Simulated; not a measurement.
Base system: ZrS2 in the CdI2 type structure (space group P-3m1, No. 164; a = 3.635 Å, c = 5.720 Å; layered, stacked along the Cartesian z axis). Axes: x lies along a and z along c of the hexagonal cell.

It is then changed as follows: the cell is stretched by 5.75 % along x with no lateral relaxation; the atoms relax in the strained cell.

Computed with Kohn–Sham DFT with the PBE-D3(BJ) functional, run with PAW and 420 eV plane waves, no spin-orbit coupling.

Q: Give the band edges at the high-symmetry points of the new zone, measured from its valence-band maximum.

A: 
| point | valence edge (eV) | conduction edge (eV) |
|---|---|---|
| Γ | 0.00 | 1.11 |
| C | -1.55 | 1.74 |
| C₂ | -1.55 | 1.74 |
| Y₂ | -1.82 | 0.95 |
| M₂ | -0.79 | 0.95 |
| D | -1.73 | 1.89 |
| D₂ | -1.73 | 1.89 |
| A | -0.44 | 1.06 |
| L₂ | -0.88 | 0.81 |
| V₂ | -1.46 | 0.99 |

The gap is 0.81 eV, indirect, Γ → L₂.

Whether these cells are dynamically stable was not tested. Labels are those of the standard path for the cell's own space group.
